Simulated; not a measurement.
One hole is added to a 40-atom supercell of BaZrO₃ (Pm-3m) at the PBE lattice constants (nearest periodic image 8.5 Å away), Γ point only, in the program (plane waves, PAW). It is computed spread over the relaxed neutral cell, and relaxed from a start on O (neighbours pushed out by 0.15 Å). No finite-size correction and no spin-orbit coupling are applied, the total moment is held at 1 μB, one start was tried, and the states were not tested for lower ones. Relaxed at Γ alone from a small rattle, the neutral cell itself moves up to 0.23 Å off the symmetric positions, so the space group names its start. Real BaZrO₃ is cubic and not polar: this polar distortion comes from the coarse Γ-only sampling, and the small energies and moves below belong to the distorted cell. Under PBE, r2SCAN the spread carrier fills degenerate band-edge levels in part. The HSE06 run is left out, since the program doubted its electronic state.

```json
[
 {"functional": "PBE", "E(relaxed) − E(spread) (eV)": "-0.05", "largest site moment (μB)": "0.04 (O)", "sites sharing the spin": "25.9", "largest ionic move (Å)": "0.10"},
 {"functional": "r2SCAN", "E(relaxed) − E(spread) (eV)": "-0.05", "largest site moment (μB)": "0.04 (O)", "sites sharing the spin": "26.5", "largest ionic move (Å)": "0.12"}
]
```

**Question.** Which functionals keep a small polaron, and what does the comparison show?

**Answer.** PBE: the carrier spreads out and no small polaron survives. r2SCAN: the carrier spreads out and no small polaron survives. The two functionals agree: from this start the hole ends shared by about 26 sites, so the −0.05 eV is relaxation around a spread carrier and not the trapping energy of a small polaron.

Processor time of the three steps on one machine, over the cheapest level (rough): PBE 1.0, r2SCAN 2.7.

The PAW data sets were generated under PBE and serve the other functionals too.

The program is a quantum-chemistry and plane-wave code.
